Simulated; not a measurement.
Input and output of a self-consistent single point for Mo2N (Imm2, 6 atoms in the cell) (unnamed code).

Method: PBEsol, default PAW files made with PBE (plane waves; the unnamed code).

```yaml
crystal:
  lattice:
    - [-2.13417, 2.13417, 3.98701]
    - [2.13417, -2.13417, 3.98701]
    - [2.13417, 2.13417, -3.98701]
  atoms:
    - { symbol: Mo, position: [0.99323, 0.49323, 0.50000] }
    - { symbol: Mo, position: [0.23696, 0.23696, 0.00000] }
    - { symbol: Mo, position: [0.76304, 0.76304, 0.00000] }
    - { symbol: Mo, position: [0.51304, 0.01304, 0.50000] }
    - { symbol: N, position: [0.25000, 0.75000, 0.50000] }
    - { symbol: N, position: [0.50000, 0.50000, 0.00000] }
```

Reference input (self-consistent single point, DFT, PBEsol, plane waves, default PAW files made with PBE): basis.ecutwfc = 420 eV; kpoints.mp_grid.grid = 7 7 7; hamiltonian.xc = pbesol; hamiltonian.pseudopotentials = {kind: paw} (the program's default PAW files); scf.occupations.method = gaussian; scf.occupations.width = 0.1 eV. This run's input differs from it in these lines:

Unnamed-code input:
```diff
@@ -15,3 +15,3 @@
 kpoints:
-  mp_grid: { grid: [7, 7, 7] }
+  mp_grid: { grid: [20, 20, 20] }
 hamiltonian:
@@ -20,3 +20,3 @@
 scf:
-  occupations: { method: gaussian, width: 0.1 eV }
+  occupations: { method: tetrahedron }
 output:
```

Output, abridged:

```
SCF iter   1: F=—  HF=-20349.216486 eV  |F-HF|=—  |Δ(HF+E_count)|=         —  Δρ=1.17e-2  dr2=8.61e-2  ethr=1.77e-3  ⟨swp⟩=6.0  Hψ=169456  notcnv=0
all-band conjugate gradients solve this SCF's bands
preconditioner: auto → Kerker (q_TF=auto, 2.685 Å⁻¹)
SCF iter   2: F=—  HF=-20349.198769 eV  |F-HF|=—  |Δ(HF+E_count)|=   1.77e-2  Δρ=3.85e-3  dr2=6.36e-3  ethr=1.30e-4  ⟨swp⟩=2.0  Hψ=80454  notcnv=0  defer=1751
SCF iter   3: F=—  HF=-20349.197704 eV  |F-HF|=—  |Δ(HF+E_count)|=   1.06e-3  Δρ=1.71e-3  dr2=1.21e-3  ethr=9.63e-6  ⟨swp⟩=2.3  Hψ=67408  notcnv=0  defer=1856
   [... lines left out ...]
SCF iter   7: F=—  HF=-20349.197530 eV  |F-HF|=—  |Δ(HF+E_count)|=   1.07e-6  Δρ=4.51e-5  dr2=2.74e-6  ethr=1.78e-8  ⟨swp⟩=2.1  Hψ=58422  notcnv=0  defer=1856
SCF iter   8: F=-20349.197530 eV  HF=-20349.197530 eV  |F-HF|=6.38e-8  |Δ(HF+E_count)|=   1.48e-7  Δρ=8.68e-6  dr2=7.61e-8  ethr=1.52e-10  ⟨swp⟩=5.6  Hψ=194248  notcnv=0
the band table was not solved further: it holds the bands as the self-consistency loop left them (on a frozen-density pass, as that pass's own solve left …
SCF 1 converged in 8 iterations: F = -20349.197530 eV  dr2 = 7.61e-8
Stability not checked (fill_not_monotonic)
Free energy (F): -20349.197530 eV
Internal energy: -20349.197530 eV  (E = F + TS)
E sigma→0 (E₀):  -20349.197530 eV
Entropy (-TS):   0.000000 eV (0.000 meV/atom)
Fermi energy:    20.666386 eV
--- Forces (eV/Å), atoms counted from 1 ---
  atom   1  Mo     0.00000000     0.00000000    -0.32877150
  atom   2  Mo     0.00000000     0.00000000     0.31267824
  atom   3  Mo     0.00000000     0.00000000    -0.34454925
  atom   4  Mo     0.00000000     0.00000000    -0.13318536
  atom   5  N      0.00000000     0.00000000     0.48216587
  atom   6  N      0.00000000     0.00000000     0.01169153
--- Stress (GPa, compression-positive) ---
       -9.920961       0.000000       0.000000
        0.000000      -9.923061       0.000000
        0.000000       0.000000      -7.506887
  P = ⅓ Tr σ = -9.1170 GPa (-91.170 kbar)
  The stress holds the Pulay correction. Without it, at fixed plane waves, as pw.x and ABINIT print it: P = -9.3914 GPa
```

The run converged in 8 iterations. Against the reference run the free energy stays essentially unchanged (within 1 meV/atom), the pressure stays near -9.12 GPa while the zz stress (positive for compression) goes from -7.85 to -7.51 GPa and the largest force goes from 0.465 to 0.482 eV/Å. Mesh and occupation method change together here, and in a metal the forces and stress under tetrahedron occupations need not agree with the slope of the energy, so these shifts are not purely an effect of the denser mesh.

The starting cell comes from a database of computed structures (which also holds hypothetical and non-ambient phases and stackings), without a prior relaxation at this level. Its lattice was rescaled by up to half a per cent. One atom was moved a little off its site on purpose. Spin polarisation is off. With a pressure of about -9 GPa the cell is away from its equilibrium volume at this level. The unnamed code's pressure includes its estimate of the finite-basis (Pulay) stress.

Cost on one core of a shared machine: roughly 6 min.
